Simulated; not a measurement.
PbO: uniaxial strain ε_xx = −0.60 %

Take PbO (space group P4/nmm, No. 129; a = 4.034 Å, c = 4.994 Å; layered, stacked along the Cartesian z axis) as the base. Axes: x, y, z lie along a, b, c of the conventional cell.

Perturbation: the cell is compressed by 0.60 % along x with no lateral relaxation; the atoms relax in the strained cell.

Calculations: PBE-D3(BJ)/PAW, no SOC. k-mesh 8×8×7 (Γ-centred); smearing 0.05 eV (Fermi–Dirac).

| quantity | base | changed | shift |
|---|---|---|---|
| volume per atom | 20.32 Å³ | 20.20 Å³ | -0.12 Å³ |
| space group | P4/nmm (No. 129) | Pmmn (No. 59) | – |
| energy relative to the base (free energy F) | 0 meV/atom | +0.1 meV/atom | +0.1 meV/atom |
| pressure (mean of the normal stresses, compression positive) | 0.01 GPa | 0.30 GPa | +0.297 GPa |
| band gap (an upper bound: an edge found on the path is not a true extremum; both cells) | 1.27 eV | 1.23 eV | -0.04 eV |
| stress (xx, yy, zz, yz, xz, xy; compression positive) | – | (0.41, 0.39, 0.10, 0.00, 0.00, 0.00) GPa | – |

Final structure:

```yaml
crystal:
  lattice:
    - [4.01003, 0.00000, 0.00000]
    - [0.00000, 4.03423, 0.00000]
    - [0.00000, 0.00000, 4.99370]
  atoms:
    - { symbol: Pb, position: [0.50000, 0.00000, 0.76145] }
    - { symbol: Pb, position: [0.00000, 0.50000, 0.23855] }
    - { symbol: O, position: [0.50000, 0.50000, 0.99870] }
    - { symbol: O, position: [0.00000, 0.00000, 0.00130] }
```

Cost of the whole job for the changed cell (relaxation, final SCF and bands): about 70 core-seconds (a rough figure).

Spin-orbit coupling, missing from the scalar runs, can matter with Pb. Whether these cells are dynamically stable was not tested. The program warned that a D3 coordination switch lies within reach, so dispersion energies are less smooth here.
